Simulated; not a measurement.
## MgCl2 (R-3m, No. 166)

All values below come from r²SCAN+rVV10 (PAW).

Numerical settings: plane-wave cutoff 500 eV, 12×12×12 k mesh, Fermi–Dirac smearing 0.05 eV, scalar-relativistic PAW data made under PBE.

Cell (relaxed at this level):

Space group R-3m, hexagonal axes (No. 166); a = b = 3.6235 Å, c = 17.5208 Å, α = β = 90.00°, γ = 120.00°

| atom | site | symmetry | x | y | z |
|---|---|---|---|---|---|
| Mg | 3a | -3m | 0.0000 | 0.0000 | 0.0000 |
| Cl | 6c | 3m | 0.0000 | 0.0000 | 0.2553 |
(The calculation used a cell of 3 atoms; values per cell refer to that cell.)

```json
{
 "band_gap": "6.35 eV (on the SCF k mesh)"
}
```

Measured, for comparison: band gap 7.5 eV (temperature not stated, no zero-point or thermal correction; as tabulated in Aguado et al. (1999), arXiv:cond-mat/9901145). Computed (rounded) less measured: band gap -1.15 eV.

Note: the relaxation could not lower the start's symmetry, so the cell can be a saddle point above a distorted one.

It cost very roughly 2.2 core-minutes of CPU time.
